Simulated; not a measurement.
Start of a relaxation of (BaS)2/(BaSe)4 rock salt (110) superlattice on BaSe:

```xyz
12
Lattice="4.7075 0.0000 0.0000 0.0000 6.6574 0.0000 0.0000 0.0000 13.8584" Properties=species:S:1:pos:R:3 pbc="T T T"
Ba     0.0000     0.0000     0.0000
S      0.0000     3.3287     0.0000
Ba     2.3537     3.3287     2.2218
S      2.3537     0.0000     2.2218
Ba     0.0000     0.0000     4.5095
Se     0.0000     3.3287     4.5095
Ba     2.3537     3.3287     6.8632
Se     2.3537     0.0000     6.8632
Ba     0.0000     0.0000     9.2169
Se     0.0000     3.3287     9.2169
Ba     2.3537     3.3287    11.5707
Se     2.3537     0.0000    11.5707
```

Method: PBE (plane waves to 420 eV, PAW). No spin–orbit coupling. Its k-point mesh 5×4×2, Fermi–Dirac width 0.01 eV.

Held fixed: cell quantities a, b, angles; free forces relaxed under 0.02 eV/Å.

Question: What does it relax into, and how much energy is released?

Answer: The energy falls by 0.018 eV, and the end has space group Pmmn, which the start had and the run cannot lower.

```xyz
12
Lattice="4.7075 0.0000 0.0000 0.0000 6.6574 0.0000 0.0000 0.0000 13.8520" Properties=species:S:1:pos:R:3 pbc="T T T"
Ba     0.0000     0.0000     0.0397
S      0.0000     3.3287    -0.0182
Ba     2.3537     3.3287     2.1810
S      2.3537     0.0000     2.2389
Ba     0.0000     0.0000     4.4809
Se     0.0000     3.3287     4.5198
Ba     2.3537     3.3287     6.8745
Se     2.3537     0.0000     6.8472
Ba     0.0000     0.0000     9.1982
Se     0.0000     3.3287     9.2255
Ba     2.3537     3.3287    11.5918
Se     2.3537     0.0000    11.5529
```
